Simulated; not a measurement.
CuI, alloy series

Base system: CuI in the zinc blende structure (space group F-43m, No. 216).

```
CuI
1.0
    0.00000     3.03967     3.03967
    3.03967     0.00000     3.03967
    3.03967     3.03967     0.00000
I Cu
1 1
Direct
  0.75000   0.75000   0.75000
  0.00000   0.00000   0.00000
```

The other end (x = 1) is AgI in the zinc blende structure (space group F-43m, No. 216): 36.40 Å³/atom, gap 1.34 eV (both PBE).

Ag replaces a fraction x of Cu; each row is one arrangement (x, atoms in the cell, starting space group or random), fully relaxed.

Levels (PAW): PBE (420 eV, without spin-orbit coupling); r2SCAN (500 eV, no spin-orbit coupling).

The base cell above is that of PBE; each level relaxes its own structures.

| case | band gap, PBE | band gap, r2SCAN |
|---|---|---|
| x(Ag) = 0.25, 8 atoms, Amm2 | 1.01 eV | … |
| x(Ag) = 0.5, 4 atoms, P-4m2 | 1.01 eV | 1.48 eV |
| x(Ag) = 0.75, 8 atoms, Amm2 | 1.07 eV | … |

### Question
What belongs in the blanks?

### Answer

- x(Ag) = 0.25, 8 atoms, Amm2, band gap, r2SCAN: 1.53 eV
- x(Ag) = 0.75, 8 atoms, Amm2, band gap, r2SCAN: 1.53 eV

PBE lies below r2SCAN in every row, by roughly 0.5 eV. Both put x = 0.75 above x = 0.5, but they place x = 0.25 differently: level with x = 0.5 in PBE, and level with x = 0.75 in r2SCAN.

Each cell is one ordered arrangement of few atoms, which overstates ordering effects compared with a random alloy. Spin-orbit coupling, missing from the scalar runs, can matter with I. Whether these cells are dynamically stable was not tested. The final runs are not spin-polarised.
